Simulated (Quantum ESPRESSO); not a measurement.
## A self-consistent single point of Cd3Bi (I4/mmm, 4 atoms in the cell) with Quantum ESPRESSO

Computed with PBEsol, SSSP 1.1.2 efficiency (PBE) pseudopotentials (plane waves; Quantum ESPRESSO).

The input file:

```fortran
&CONTROL
 calculation = 'scf',
 prefix = 'run',
 outdir = './tmp',
 pseudo_dir = './',
 tprnfor = .true.,
 tstress = .true.,
/
&SYSTEM
 ibrav = 0,
 nat = 4,
 ntyp = 2,
 ecutwfc = 45,
 ecutrho = 360,
 occupations = 'smearing',
 smearing = 'fd',
 degauss = 0.0073499,
 input_dft = 'pbesol',
/
&ELECTRONS
 conv_thr = 1e-10,
 mixing_beta = 0.4,
/
ATOMIC_SPECIES
Cd   112.4140  Cd.pbe-dn-rrkjus_psl.0.3.1.UPF
Bi   208.9804  Bi_pbe_v1.uspp.F.UPF
ATOMIC_POSITIONS {crystal}
Cd    0.7500000000    0.2500000000    0.5000000000
Cd    0.2500000000    0.7500000000    0.5000000000
Cd    0.5000000000    0.5000000000    0.0000000000
Bi    0.0000000000    0.0000000000    0.0000000000
K_POINTS {automatic}
7 7 7  0 0 0
CELL_PARAMETERS {angstrom}
  -2.3127850000     2.3127850000     4.6794250000
   2.3127850000    -2.3127850000     4.6794250000
   2.3127850000     2.3127850000    -4.6794250000
```

Log, with long lists cut:

```
     file Cd.pbe-dn-rrkjus_psl.0.3.1.UPF: wavefunction(s)  4D renormalized

     Message from routine setup:
     using ibrav=0 with symmetry is DISCOURAGED, use correct ibrav instead
     G-vector sticks info
     --------------------
     sticks:   dense  smooth     PW     G-vecs:    dense   smooth      PW
     Sum        3133    1563    471                78033    27477    4565

     bravais-lattice index     =            0
     lattice parameter (alat)  =      10.7888  a.u.
     unit-cell volume          =     675.6466 (a.u.)^3
     number of atoms/cell      =            4
     number of atomic types    =            2
     number of electrons       =        51.00
     number of Kohn-Sham states=           31
     kinetic-energy cutoff     =      45.0000  Ry
     charge density cutoff     =     360.0000  Ry
     scf convergence threshold =      1.0E-10
     mixing beta               =       0.4000
     number of iterations used =            8  plain     mixing
     Exchange-correlation= PBESOL
                           (   1   4  10   8   0   0   0)

     crystal axes: (cart. coord. in units of alat)
               a(1) = (  -0.405098   0.405098   0.819629 )
               a(2) = (   0.405098  -0.405098   0.819629 )
               a(3) = (   0.405098   0.405098  -0.819629 )

     reciprocal axes: (cart. coord. in units 2 pi/alat)
               b(1) = (  0.000000  1.234270  0.610032 )
               b(2) = (  1.234270  0.000000  0.610032 )
               b(3) = (  1.234270  1.234270  0.000000 )

     ./Cd.pbe-dn-rrkjus_psl.0.3.1.UPF
     Pseudo is Ultrasoft + core correction, Zval = 12.0
     Using radial grid of 1239 points,  6 beta functions with:
     Q(r) pseudized with 0 coefficients

     ./Bi_pbe_v1.uspp.F.UPF
     Pseudo is Ultrasoft + core correction, Zval = 15.0
     Using radial grid of  899 points,  6 beta functions with:
     Q(r) pseudized with  6 coefficients,  rinner =    1.000   1.000   1.000
                                                       1.000   1.000

     atomic species   valence    mass     pseudopotential
     Cd               12.00   112.41400     Cd( 1.00)
     Bi               15.00   208.98040     Bi( 1.00)

     16 Sym. Ops., with inversion, found

   Cartesian axes

     site n.     atom                  positions (alat units)
         1        Cd     tau(   1) = (   0.0000000   0.4050979   0.4098144  )
         2        Cd     tau(   2) = (   0.4050979   0.0000000   0.4098144  )
         3        Cd     tau(   3) = (   0.0000000   0.0000000   0.8196288  )
         4        Bi     tau(   4) = (   0.0000000   0.0000000   0.0000000  )

     number of k points=    40  Fermi-Dirac smearing, width (Ry)=  0.0073
                       cart. coord. in units 2pi/alat
        k(    1) = (   0.0000000   0.0000000   0.0000000), wk =   0.0058309
        k(    2) = (   0.1763242   0.1763242   0.0000000), wk =   0.0233236
        k(    3) = (   0.3526484   0.3526484   0.0000000), wk =   0.0233236
   [... 37 lines left out ...]

     Dense  grid:    78033 G-vectors     FFT dimensions: (  72,  72,  72)

     Smooth grid:    27477 G-vectors     FFT dimensions: (  48,  48,  48)

     Initial potential from superposition of free atoms

     starting charge      49.9853, renormalised to      51.0000

     negative rho (up, down):  4.226E-02 0.000E+00

     Self-consistent Calculation

     iteration #  1     ecut=    45.00 Ry     beta= 0.40
     Davidson diagonalization with overlap
     ethr =  1.00E-02,  avg # of iterations =  2.6

     Threshold (ethr) on eigenvalues was too large:
     Diagonalizing with lowered threshold

     Davidson diagonalization with overlap
     ethr =  3.13E-04,  avg # of iterations =  3.5

     negative rho (up, down):  4.187E-02 0.000E+00

     total energy              =    -550.39246620 Ry
     estimated scf accuracy    <       0.18526837 Ry

     iteration #  2     ecut=    45.00 Ry     beta= 0.40
     Davidson diagonalization with overlap
     ethr =  3.63E-04,  avg # of iterations =  2.0

     negative rho (up, down):  4.201E-02 0.000E+00

     total energy              =    -550.42165113 Ry
     estimated scf accuracy    <       0.01212667 Ry

     iteration #  3     ecut=    45.00 Ry     beta= 0.40
     Davidson diagonalization with overlap
     ethr =  2.38E-05,  avg # of iterations =  5.1

     negative rho (up, down):  4.240E-02 0.000E+00

     total energy              =    -550.42365091 Ry
     estimated scf accuracy    <       0.00206472 Ry

   [... 6 blocks of this kind left out ...]

     iteration # 10     ecut=    45.00 Ry     beta= 0.40
     Davidson diagonalization with overlap
     ethr =  1.50E-10,  avg # of iterations =  3.0

     negative rho (up, down):  4.267E-02 0.000E+00

     total energy              =    -550.42405453 Ry
     estimated scf accuracy    <          1.3E-09 Ry

     iteration # 11     ecut=    45.00 Ry     beta= 0.40
     Davidson diagonalization with overlap
     ethr =  2.55E-12,  avg # of iterations =  4.6

     negative rho (up, down):  4.267E-02 0.000E+00

     End of self-consistent calculation

          k = 0.0000 0.0000 0.0000 (  3427 PWs)   bands (ev):

   -12.2400 -12.2369 -12.2369 -12.2362 -12.2313  -1.2575   1.4947   1.5975
     1.6032   1.7620   1.7620   1.8059   1.8059   1.9004   2.0438   2.1525
     2.1943   2.3182   2.3213   2.3213   2.5383   6.1245   8.0761   9.6625
     9.6625  10.9520  11.7198  11.9595  11.9595  12.8014  13.0650

          k = 0.1763 0.1763 0.0000 (  3447 PWs)   bands (ev):

   -12.2390 -12.2375 -12.2371 -12.2338 -12.2316  -1.1059   1.5359   1.6466
     1.6574   1.7408   1.7996   1.8031   1.8295   1.9478   2.0581   2.1508
     2.1604   2.2197   2.2696   2.2790   2.4658   5.7642   8.3634   8.8364
     9.9632  10.0703  10.5197  11.7623  13.5465  14.1231  14.3487

   [... 38 blocks of this kind left out ...]

     the Fermi energy is    10.5346 ev

!    total energy              =    -550.42405453 Ry
     estimated scf accuracy    <          8.1E-11 Ry
     smearing contrib. (-TS)   =      -0.00473669 Ry
     internal energy E=F+TS    =    -550.41931784 Ry

     The total energy is F=E-TS. E is the sum of the following terms:
     one-electron contribution =    -130.68415179 Ry
     hartree contribution      =     113.35641600 Ry
     xc contribution           =    -191.57367360 Ry
     ewald contribution        =    -341.51790845 Ry

     convergence has been achieved in  11 iterations

     negative rho (up, down):  4.267E-02 0.000E+00

     Forces acting on atoms (cartesian axes, Ry/au):

     atom    1 type  1   force =    -0.00000000   -0.00000000    0.00000000
   [... zero for the other atoms too ...]

     Total force =     0.000000     Total SCF correction =     0.000000

     negative rho (up, down):  4.267E-02 0.000E+00
          total   stress  (Ry/bohr**3)                   (kbar)     P=      -33.28
  -0.00023341  -0.00000000  -0.00000000          -34.34       -0.00       -0.00
  -0.00000000  -0.00023341  -0.00000000           -0.00      -34.34       -0.00
  -0.00000000  -0.00000000  -0.00021180           -0.00       -0.00      -31.16

   JOB DONE.
```

The run converged in 11 iterations.

The starting cell comes from a database of computed structures (which also holds hypothetical and non-ambient phases and stackings), without a prior relaxation at this level. With a pressure of about -3 GPa the cell is away from its equilibrium volume at this level.

Cost on one core of a shared machine: roughly 3 min.
